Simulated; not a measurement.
Start from Mg$_{2}$Sn (space group Fm-3m, No. 225; relaxed with 0.1 eV smearing).

```
Mg2Sn
1.0
    0.00000     3.40879     3.40879
    3.40879     0.00000     3.40879
    3.40879     3.40879     0.00000
Mg Sn
2 1
Direct
  0.25000   0.25000   0.25000
  0.75000   0.75000   0.75000
  0.00000   0.00000   0.00000
```

Cartesian axes are those of the cell as printed.

Computed with an electronic-structure code, PBE, PAW, cutoff 420 eV, without spin-orbit coupling.

For the base:

The band gap is zero.

Now apply this change: biaxial strain +0.50 %, plane normal [001], relaxed out of plane (Cartesian); in-plane vectors clamped, the third vector and the atoms free.

Estimate the effect on the energy relative to the base, out-of-plane strain, in-plane stress and band gap.

The energy rises by 0.3 meV/atom; the out-of-plane strain comes out as -0.37 %; the mean in-plane stress (compression positive) is -0.4 GPa; the band gap is still zero.

Stability against distortions was not tested.
